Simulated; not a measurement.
Cell A: AlN (wurtzite, P6₃mc), 4 atoms in the cell, k-point mesh 12×12×8 on the run's own vectors.
```cif
data_Al2N2
_chemical_formula_sum 'Al2 N2'
_space_group_name_H-M_alt 'P63mc'
_space_group_IT_number 186
_space_group_name_Hall 'P 6c -2c'
_cell_length_a 3.13021
_cell_length_b 3.13021
_cell_length_c 5.01804
_cell_angle_alpha 90.000
_cell_angle_beta 90.000
_cell_angle_gamma 120.000
loop_
_atom_site_label
_atom_site_type_symbol
_atom_site_symmetry_multiplicity
_atom_site_Wyckoff_symbol
_atom_site_fract_x
_atom_site_fract_y
_atom_site_fract_z
_atom_site_occupancy
Al1 Al 2 b 0.66667 0.33333 0.49923 1
N1 N 2 b 0.33333 0.66667 0.38077 1
```

Cell B: Al2O3 (corundum, R-3c), 10 atoms in the cell, k-point mesh 8×8×8 on the run's own vectors.
Space group R-3c, hexagonal axes (No. 167); a = 4.8086 Å, b = 4.8086 Å, c = 13.1249 Å, α = 90.00°, β = 90.00°, γ = 120.00°

```
atom  site  symmetry       x       y       z
----  ----  --------  ------  ------  ------
Al     12c        3.  0.0000  0.0000  0.1479
O      18e        .2  0.3062  0.3062  0.7500
```
(The calculation used a cell of 10 atoms; values per cell refer to that cell.)

Cell C: Si3N4 (P6₃/m), 14 atoms in the cell, k-point mesh 12×6×6 on the run's own vectors.
```cif
data_N8Si6
_chemical_formula_sum 'Si6 N8'
_space_group_name_H-M_alt 'P63/m'
_space_group_IT_number 176
_space_group_name_Hall '-P 6c'
_cell_length_a 7.66369
_cell_length_b 7.66369
_cell_length_c 2.92640
_cell_angle_alpha 90.000
_cell_angle_beta 90.000
_cell_angle_gamma 120.000
loop_
_atom_site_label
_atom_site_type_symbol
_atom_site_symmetry_multiplicity
_atom_site_Wyckoff_symbol
_atom_site_fract_x
_atom_site_fract_y
_atom_site_fract_z
_atom_site_occupancy
Si1 Si 6 h 0.40610 0.23109 0.25000 1
N1 N 2 d 0.66667 0.33333 0.25000 1
N2 N 6 h 0.03084 0.33000 0.25000 1
```

Cell D: SiO2 (quartz, P3₁21), 9 atoms in the cell, k-point mesh 12×12×6 on the run's own vectors.
```
O2Si
1.0
    5.02025     0.00000     0.00000
   -2.51013     4.34767     0.00000
    0.00000     0.00000     5.50958
Si O
3 6
Cartesian
  1.31402   2.27595   0.00000
  2.39221   0.00000   1.83653
 -1.19610   2.07171   3.67306
  0.24359   1.80199   4.37789
  0.82776   3.65763   0.70483
 -1.07135   3.23572   2.54136
  1.43877   1.11195   1.13169
  2.75372   2.54568   4.80475
  3.33789   0.69004   2.96822
```

Plane-wave PAW calculations with the program, its default PAW set, cutoff 420 eV. The structures are at rest with PBE; other levels are single points on them. HSE06 runs on coarser k-point meshes, which give the PBE gaps of the finer ones within 0.03 eV. Neutral cells; Fermi-Dirac smearing of at most 0.05 eV in the solids, energies taken to zero width. The lattices are those relaxed with PBE, so at other levels the solids can be strained. Cells are local rest points, mostly with their start's symmetry. A dispersion term ran beside these levels; it doesn't touch the electrons. Gaps are highest filled to lowest empty Kohn-Sham level on the run's k-point mesh, states of defects and surfaces included; edges off the mesh make the true gap smaller, and under 0.08 eV counts as none.

Question: Put the candidates in order of band gap (eV), highest first, for HSE06.

Answer: B (7.69), D (7.52), C (5.70), A (5.38)
